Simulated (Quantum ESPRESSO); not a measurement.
Input and output of a self-consistent single point for Tl (P6_3/mmc, 2 atoms in the cell) (Quantum ESPRESSO).

Computed with PBE, spin-orbit coupling, PseudoDojo fully relativistic norm-conserving (PBE) pseudopotentials (plane waves; Quantum ESPRESSO).

```xyz
2
Lattice="3.5652 0.0000 0.0000 -1.7826 3.0875 0.0000 0.0000 0.0000 5.7561" Properties=species:S:1:pos:R:3 pbc="T T T"
Tl     0.0000     2.0584     1.4390
Tl     1.7826     1.0292     4.3171
```

Reference input (self-consistent single point, DFT, PBE, plane waves, PseudoDojo standard norm-conserving (PBE) pseudopotentials): ecutwfc = 65 Ry; occupations = smearing; smearing = fermi-dirac; degauss = 0.0036749 Ry; potentials = {Tl: Tl.upf}; K_POINTS = automatic 9 9 5 0 0 0; conv_thr = 1e-10 Ry; mixing_beta = 0.4. This run's input differs from it in these lines:

```diff
@@ -16,2 +16,4 @@
     degauss = 0.0036749
+    noncolin = .true.
+    lspinorb = .true.
 /
```

Its files differ too (potentials: PseudoDojo fully relativistic norm-conserving (PBE)).

Log, with long lists cut:

```
     Self-consistent Calculation

     iteration #  1     ecut=    65.00 Ry     beta= 0.40

     Threshold (ethr) on eigenvalues was too large:
     Diagonalizing with lowered threshold

     total energy              =    -242.65425140 Ry
     estimated scf accuracy    <       0.00810577 Ry

     iteration #  2     ecut=    65.00 Ry     beta= 0.40

     total energy              =    -242.65492760 Ry
     estimated scf accuracy    <       0.00076955 Ry

     iteration #  3     ecut=    65.00 Ry     beta= 0.40

     total energy              =    -242.65506191 Ry
     estimated scf accuracy    <       0.00007547 Ry

   [... 4 blocks of this kind left out ...]

     iteration #  8     ecut=    65.00 Ry     beta= 0.40

     total energy              =    -242.65506675 Ry
     estimated scf accuracy    <          1.0E-10 Ry

     iteration #  9     ecut=    65.00 Ry     beta= 0.40
     End of self-consistent calculation

     the Fermi energy is     9.1969 ev

!    total energy              =    -242.65506675 Ry
     estimated scf accuracy    <          9.7E-12 Ry
     smearing contrib. (-TS)   =      -0.00126690 Ry
     internal energy E=F+TS    =    -242.65379985 Ry

     convergence has been achieved in   9 iterations

     Forces acting on atoms (cartesian axes, Ry/au):

     atom    1 type  1   force =     0.00000000    0.00000000    0.00000000
     atom    2 type  1   force =     0.00000000    0.00000000    0.00000000

     Total force =     0.000000     Total SCF correction =     0.000000

          total   stress  (Ry/bohr**3)                   (kbar)     P=       -5.00
  -0.00004619  -0.00000000   0.00000000           -6.79       -0.00        0.00
  -0.00000000  -0.00004619   0.00000000           -0.00       -6.79        0.00
   0.00000000  -0.00000000  -0.00000969            0.00       -0.00       -1.43

   JOB DONE.
```

The run converged in 9 iterations. Against the reference run the pressure goes from -0.23 to -0.50 GPa.

The starting cell comes from a database of computed structures (which also holds hypothetical and non-ambient phases and stackings), without a prior relaxation at this level. Its lattice was rescaled by a random factor within 2.5 % of one.

Cost on one core of a shared machine: roughly 80 s.
